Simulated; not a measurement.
Start of a relaxation of rock-salt TiN (0 0 1) on zinc-blende AlAs (0 0 1) (film strained to the substrate, started from cuts of the bulks and a machine-learned relaxation; slabs Al5As6 and N12Ti12, which can lie off the formulas), prepared with a machine-learned potential:

```yaml
crystal:
  lattice:
    - [4.05074, 0.00000, 0.00054]
    - [0.00000, 4.05074, 0.01328]
    - [-1.00873, 2.12313, 30.33065]
  atoms:
    - { symbol: Al, position: [0.04572, 0.93216, 0.18338] }
    - { symbol: Al, position: [0.52226, 0.54880, 0.08892] }
    - { symbol: Al, position: [0.09235, 0.81602, 0.37335] }
    - { symbol: Al, position: [0.56931, 0.36426, 0.27844] }
    - { symbol: Al, position: [0.61492, 0.26627, 0.46828] }
    - { symbol: As, position: [0.03402, 0.46110, 0.13626] }
    - { symbol: As, position: [0.51036, 0.06642, 0.04085] }
    - { symbol: As, position: [0.08090, 0.34205, 0.32555] }
    - { symbol: As, position: [0.55754, 0.89265, 0.23103] }
    - { symbol: As, position: [0.12576, 0.29592, 0.51448] }
    - { symbol: As, position: [0.60356, 0.79718, 0.41975] }
    - { symbol: N, position: [0.41544, 0.49262, 0.66725] }
    - { symbol: N, position: [0.91926, 0.99573, 0.66753] }
    - { symbol: N, position: [0.89476, 0.53596, 0.59941] }
    - { symbol: N, position: [0.40886, 0.02286, 0.59976] }
    - { symbol: N, position: [0.45342, 0.41415, 0.81454] }
    - { symbol: N, position: [0.95404, 0.91292, 0.81567] }
    - { symbol: N, position: [0.93518, 0.45482, 0.74222] }
    - { symbol: N, position: [0.43583, 0.95415, 0.74262] }
    - { symbol: N, position: [0.48903, 0.33609, 0.95645] }
    - { symbol: N, position: [0.99009, 0.81874, 0.96052] }
    - { symbol: N, position: [0.97202, 0.36920, 0.88821] }
    - { symbol: N, position: [0.47244, 0.87106, 0.88975] }
    - { symbol: Ti, position: [0.91622, 0.49474, 0.66895] }
    - { symbol: Ti, position: [0.41918, 0.99206, 0.66911] }
    - { symbol: Ti, position: [0.39339, 0.52812, 0.59196] }
    - { symbol: Ti, position: [0.90592, 0.03768, 0.59148] }
    - { symbol: Ti, position: [0.95366, 0.41323, 0.81538] }
    - { symbol: Ti, position: [0.45407, 0.91336, 0.81605] }
    - { symbol: Ti, position: [0.43517, 0.45474, 0.74165] }
    - { symbol: Ti, position: [0.93565, 0.95502, 0.74180] }
    - { symbol: Ti, position: [0.99368, 0.30336, 0.97509] }
    - { symbol: Ti, position: [0.49060, 0.82791, 0.96264] }
    - { symbol: Ti, position: [0.47203, 0.37168, 0.88825] }
    - { symbol: Ti, position: [0.97258, 0.86854, 0.89029] }
```

The numbers are results of PBE (plane waves to 420 eV, PAW), not measurements. Spin–orbit coupling is left out; the runs are not spin-polarised. Its k-point mesh 8×8×1, Fermi–Dirac width 0.05 eV.

Held fixed: cell quantities a, b, gamma; free forces relaxed under 0.04 eV/Å.

Question: What does it relax into, and how much energy is released?

Answer: The energy falls by 0.706 eV, and the end has space group P1.

```yaml
crystal:
  lattice:
    - [4.05022, -0.00071, 0.06498]
    - [-0.00051, 4.05004, 0.07650]
    - [-0.52648, 2.59556, 30.56630]
  atoms:
    - { symbol: Al, position: [0.98450, 0.92218, 0.18175] }
    - { symbol: Al, position: [0.48422, 0.51088, 0.08798] }
    - { symbol: Al, position: [0.98482, 0.77479, 0.36942] }
    - { symbol: Al, position: [0.48473, 0.34912, 0.27561] }
    - { symbol: Al, position: [0.48508, 0.20025, 0.46388] }
    - { symbol: As, position: [0.98451, 0.45922, 0.13468] }
    - { symbol: As, position: [0.48487, 0.04591, 0.04049] }
    - { symbol: As, position: [0.98502, 0.31180, 0.32232] }
    - { symbol: As, position: [0.48479, 0.88610, 0.22852] }
    - { symbol: As, position: [0.98537, 0.16308, 0.50971] }
    - { symbol: As, position: [0.48510, 0.73767, 0.41624] }
    - { symbol: N, position: [0.48270, 0.53441, 0.67145] }
    - { symbol: N, position: [0.98274, 0.03317, 0.67298] }
    - { symbol: N, position: [0.98217, 0.58840, 0.60256] }
    - { symbol: N, position: [0.48242, 0.09019, 0.60007] }
    - { symbol: N, position: [0.48384, 0.42285, 0.81422] }
    - { symbol: N, position: [0.98383, 0.92173, 0.81568] }
    - { symbol: N, position: [0.98329, 0.47770, 0.74398] }
    - { symbol: N, position: [0.48329, 0.97688, 0.74488] }
    - { symbol: N, position: [0.48494, 0.31688, 0.95619] }
    - { symbol: N, position: [0.98497, 0.80077, 0.95958] }
    - { symbol: N, position: [0.98439, 0.36735, 0.88601] }
    - { symbol: N, position: [0.48438, 0.86612, 0.88787] }
    - { symbol: Ti, position: [0.98273, 0.53392, 0.67219] }
    - { symbol: Ti, position: [0.48277, 0.03362, 0.67227] }
    - { symbol: Ti, position: [0.48213, 0.58689, 0.60444] }
    - { symbol: Ti, position: [0.98240, 0.09752, 0.59090] }
    - { symbol: Ti, position: [0.98384, 0.42216, 0.81479] }
    - { symbol: Ti, position: [0.48386, 0.91980, 0.81856] }
    - { symbol: Ti, position: [0.48329, 0.47961, 0.74109] }
    - { symbol: Ti, position: [0.98332, 0.97700, 0.74499] }
    - { symbol: Ti, position: [0.98515, 0.26605, 0.97866] }
    - { symbol: Ti, position: [0.48494, 0.81549, 0.95669] }
    - { symbol: Ti, position: [0.48442, 0.36668, 0.88870] }
    - { symbol: Ti, position: [0.98441, 0.86537, 0.88754] }
```
